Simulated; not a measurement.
A stack in vacuum: TiSe2 (1×1) on CaF2-ML (1×1), started at antiparallel, shifted by (1/3,2/3) (TiSe2 octahedral (1T); facing atoms over hollows or bridges; CaF2-ML a predicted or substrate-bound sheet, here free; layers strained to one cell).

Level of theory: PBE+D3(BJ) (plane waves to 420 eV, PAW). Spin–orbit coupling is left out; the runs are not spin-polarised. Its k-point mesh 15×15×1, Fermi–Dirac width 0.05 eV. A dipole correction is on.

Q: Predict its spacing, binding and band alignment.

A: 
```
Quantity                                                                                                                       Value
------------------------------------------------------------------------------------------------------------------  ----------------
gap between facing atomic planes                                                                                              2.79 Å
step of the vacuum level across the stack (top less bottom)                                                                 -0.03 eV
in-plane strain of TiSe2 against the same sheet relaxed alone                                                                 +3.1 %
interaction energy of the frozen layers                                                                                 -17.5 meV/Å²
interaction energy without the D3 term at this geometry                                                                  +2.6 meV/Å²
work functions of the lower and upper faces                                                                         5.42 and 5.39 eV
electron and hole barriers of CaF2-ML, by shifting the isolated sheet's edges rigidly with the potential inside it  3.67 and 3.46 eV
work function of the free TiSe2 face                                                                                         5.38 eV
electron barrier by the Schottky–Mott rule, from the layers frozen as in the stack                                           3.73 eV
```
